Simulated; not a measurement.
ZrS2 on ZrS2 (ZrS2 octahedral (1T); facing S atop S, which symmetry holds and which is mostly a maximum against sliding), space group P-6m2.

The geometry comes from a PBE+D3(BJ) relaxation.

```yaml
crystal:
  lattice:
    - [3.64892, 0.00000, 0.00000]
    - [-1.82446, 3.16006, 0.00000]
    - [0.00000, 0.00000, 26.90000]
  atoms:
    - { symbol: S, position: [0.66667, 0.33333, 0.32937] }
    - { symbol: Zr, position: [0.00000, 0.00000, 0.38360] }
    - { symbol: S, position: [0.33333, 0.66667, 0.43761] }
    - { symbol: S, position: [0.33333, 0.66667, 0.56239] }
    - { symbol: Zr, position: [0.00000, 0.00000, 0.61640] }
    - { symbol: S, position: [0.66667, 0.33333, 0.67063] }
```

The numbers are results of HSE06 (plane waves to 420 eV, PAW), not measurements. Scalar-relativistic, without spin–orbit coupling. Its k-point mesh 9×9×1, Fermi–Dirac width 0.01 eV. HSE06 ran on meshes of its own (9×9×1); its edges and gaps are taken over the mesh and over extra points off it, mostly where PBE has its edges. A dipole correction is on.

List the levels next to the gap at (-0.500, 0.000, 0.000) of this cell's own (folded) zone, from the top of the valence band (the table ends after a fixed count of bands, which can cut a degenerate set).


```
band  E − E_v (eV)
----  ------------
v4          -1.614
v3          -1.148
v2          -1.071
v1          -1.039
c1           1.767
c2           2.042
c3           4.520
c4           4.526
```
